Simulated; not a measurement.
Start from MgB$_{2}$ (space group P6/mmm, No. 191; a = 3.075 Å, c = 3.525 Å; relaxed with 0.1 eV smearing). Axes: x lies along a and z along c of the hexagonal cell.

Calculations: plane-wave PAW DFT at the PBE level (unnamed code 420 eV), spin-orbit coupling left out.

The change: an isotropic linear strain of −2.00 %; the atoms relax in the strained cell.

Q: Predict the stress tensor and what it implies for the stiffness.

A: Stress of the strained cell less that of the base (GPa, compression positive):
```
   11.6     0.0     0.0
    0.0    11.6     0.0
    0.0     0.0     7.5
```

Then B = −ΔP/(ΔV/V₀) with ΔV/V₀ = -0.0588 gives secant stiffness values (nonlinear terms included at this strain): B (at held cell shape, above the free-shape value) ≈ 175 GPa.

As a check, the harmonic strain energy −½ V₀ Δσ:ε is 19 meV/atom; the computed energy rise is 17 meV/atom.

No phonon test of stability was made. All final runs are without spin polarisation.
